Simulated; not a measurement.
# Amorphous C₆₀H₂₄

It comes from a melt-quench run on a machine-learned potential (CHGNet), relaxed afterwards by DFT. The hot cell was widened where its pressure passed 15 GPa, then brought back towards the set density. It is the lowest in DFT energy of 2 quenches. It is a model cell: composition and starting density were chosen by hand, and all elements were melted together. The geometry includes D3(BJ) dispersion.

Methods: PBE-D3(BJ), scalar-relativistic without spin-orbit coupling; r2SCAN, scalar-relativistic without spin-orbit coupling; HSE06-D3(BJ), scalar-relativistic without spin-orbit coupling. Geometry, pressure, stress and energy are those of the PBE run. Its sampling: a 2×2×2 Γ-centred mesh; Fermi-Dirac width 0.01 eV; collinear spin, started from moments on atoms (at the end a net moment of 0.0 μB, with unpaired spins of both signs, a broken-symmetry state; no other order was tried). Other functionals are single points at the zone centre (r2SCAN at 500 eV; exact exchange cut at the cell's faces), free to take moments where seeds were set. In the spin-polarised cell the level spacing at the Fermi energy can part levels of unlike spin. The PBE spacing changes with the k-points sampled, so it is a value of this cell and mesh.

```yaml
number_of_atoms_in_the_cell: 84
Density (volume relaxed, with D3(BJ)): 1.50 g/cm³
volume_per_atom: 9.80 Å³
Pressure on a 2×2×2 Γ-centred mesh: 0.04 GPa
Largest force and stress component on that mesh (the relaxation ran on one k-point at (1/4, 1/4, 1/4)): 0.16 eV/Å and 0.1 GPa
Energy relative to graphite + CH4 gas (lowest mix at this level among the phases computed, not always the ambient ones): 0.427 eV/atom
Level spacing at the Fermi energy on a 2×2×2 Γ-centred mesh (PBE): 0.11 eV
Level spacing at the Fermi energy at the zone centre (PBE): 0.30 eV
Level spacing at the Fermi energy at the zone centre (r2SCAN): 0.70 eV
Level spacing at the Fermi energy at the zone centre (HSE06): 1.06 eV
net_moment: 0.00 μB (unpaired spins of both signs, a broken-symmetry state)
```

Bonds are counted up to C-C 1.72 Å, C-H 1.30 Å, H-H 0.90 Å.

| Quantity | Result |
|---|---|
| Mean coordination of C | 2.97 (3 with 2, 56 with 3, 1 with 4) |
| Mean coordination of H | 1.00 (24 with 1) |
| Mean C-C bond | 1.429 Å (spread 0.051 Å, 77 counted) |
| Mean C-H bond | 1.090 Å (spread 0.006 Å, 24 counted) |

Its density started from a set value of 1.72 g/cm³. The quench (nominally 1600 K/ps over its main leg) was far faster than any real one, so the model tends to hold more defects than a real film. A cell of this size samples the disorder only roughly. Volume and shape were free in the relaxation. On a 2×2×2 Γ-centred mesh force components of up to 0.16 eV/Å stay, since the relaxation ran on one k-point at (1/4, 1/4, 1/4).
